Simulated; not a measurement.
Base system: Ta in the bcc (W type) structure (space group Im-3m, No. 229; a = 3.282 Å).

The other end (x = 1) is Re in the bcc (W type) structure (space group Im-3m, No. 229; a model cell, its experimental status unchecked): 14.68 Å³/atom, gap zero; this end may not be an ambient phase.

Computed with PBEsol (PAW, without spin-orbit coupling).

For the base:

| Quantity | Value |
|---|---|
| Shortest interatomic distance | 2.842 Å |
| Band gap | zero |

The change: Re replaces 25.0 % of the Ta, ordered in a cell of 4 atoms (starting symmetry Cmmm) and fully relaxed.

Tabulated Pauling electronegativity and covalent radius: Ta 1.50, 1.70 Å; Re 1.90, 1.51 Å.

Starting cell:

```xyz
4
Lattice="-1.6175 1.6175 -1.6175 1.6175 -1.6175 -1.6175 -6.4699 -6.4699 0.0000" Properties=species:S:1:pos:R:3 pbc="T T T"
Ta     0.0000     0.0000     0.0000
Ta    -4.8524    -4.8524    -1.6175
Ta    -3.2350    -3.2350     0.0000
Re    -1.6175    -1.6175    -1.6175
```

Predict the new mixing energy, shortest interatomic distance and band gap.

The mixing energy amounts to -0.21 eV/atom (to 0.01 eV only: unlike meshes or grids) (against an end that may be hypothetical); the shortest interatomic distance drops by 0.1537 Å (2.842 Å → 2.689 Å); the band gap remains zero.

These are small ordered cells, not random alloys; other orderings at the same x differ. Whether these cells are dynamically stable was not tested. The final runs are not spin-polarised. This is not the structure that Re has at room temperature and ambient pressure.
